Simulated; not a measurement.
How far PBE and PBEsol part for NiSb

Start from NiSb in the NiAs type structure (space group P6_3/mmc, No. 194; a = 3.9759 Å, c = 5.1600 Å; non-magnetic).

(Cell as relaxed with PBE.)

Levels (PAW): PBE (420 eV, spin-orbit coupling left out); PBEsol (420 eV, scalar-relativistic without spin-orbit coupling).

Each level relaxes its own structure.

```json
[
 {"quantity": "volume per atom", "PBE": "17.66 Å³", "PBEsol": "16.84 Å³"},
 {"quantity": "lattice parameter a", "PBE": "3.976 Å", "PBEsol": "3.917 Å"},
 {"quantity": "lattice parameter c", "PBE": "5.160 Å", "PBEsol": "5.069 Å"},
 {"quantity": "band gap", "PBE": "zero", "PBEsol": "zero"}
]
```

PBE's volume per atom lies 0.82 Å³ above PBEsol's (4.9 %); PBE's lattice parameter a lies 0.059 Å above PBEsol's (1.5 %); PBE's lattice parameter c lies 0.091 Å above PBEsol's (1.8 %); the two agree on the band gap. Neither level is exact; PBEsol is the comparison here, not a measurement.

No phonon test of stability was made. Seeded moments were not kept for the base. All final runs are without spin polarisation.
